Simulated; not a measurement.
zinc blende ZnS, (110) cell, strained to GaP (held in plane at the lattice of GaP): strain +1.16 and +1.13 % in plane, -0.75 % along the normal after relaxing.

```
CELL_PARAMETERS angstrom
      3.89389     0.00000     0.00000
      0.00000     5.50491     0.00000
      0.00000     0.00000     3.82016
ATOMIC_POSITIONS crystal
  Zn 0.00000 0.00151 0.00000
  S  0.50000 0.24849 0.00000
  Zn 0.50000 0.50151 0.50000
  S  0.00000 0.74849 0.50000
```

Levels used, each named beside its values: PBE (plane waves to 420 eV, PAW); r2SCAN (plane waves to 500 eV, PAW); PBE with spin-orbit coupling (plane waves to 420 eV, PAW); HSE06 (plane waves to 420 eV, PAW); HSE06 with spin-orbit coupling (plane waves to 420 eV, PAW). Geometries and values that name no level are of the first. Values not marked SOC have no spin–orbit coupling; PBE gaps are too small against experiment. Its k-point mesh 8×6×8, Fermi–Dirac width 0.01 eV. HSE06 ran on meshes of its own (5×4×5, 4×3×5); its edges and gaps are taken over the mesh and over extra points off it, mostly where PBE has its edges.

All levels ran on one geometry.

```json
[
 {"level": "PBE", "mesh": "8×6×8", "gap (eV)": "1.89", "valence edge over the mean potential (eV)": "2.11", "conduction edge (eV)": "4.00"},
 {"level": "r2SCAN", "mesh": "8×6×8", "gap (eV)": "2.43", "valence edge over the mean potential (eV)": "1.83", "conduction edge (eV)": "4.26"},
 {"level": "HSE06", "mesh": "5×4×5", "gap (eV)": "3.09", "valence edge over the mean potential (eV)": "1.39", "conduction edge (eV)": "4.47"},
 {"level": "PBE+SOC", "mesh": "8×6×8", "gap (eV)": "1.88", "valence edge over the mean potential (eV)": "2.12", "conduction edge (eV)": "4.00"},
 {"level": "HSE06+SOC", "mesh": "4×3×5", "gap (eV)": "3.08", "valence edge over the mean potential (eV)": "1.40", "conduction edge (eV)": "4.48"}
]
```
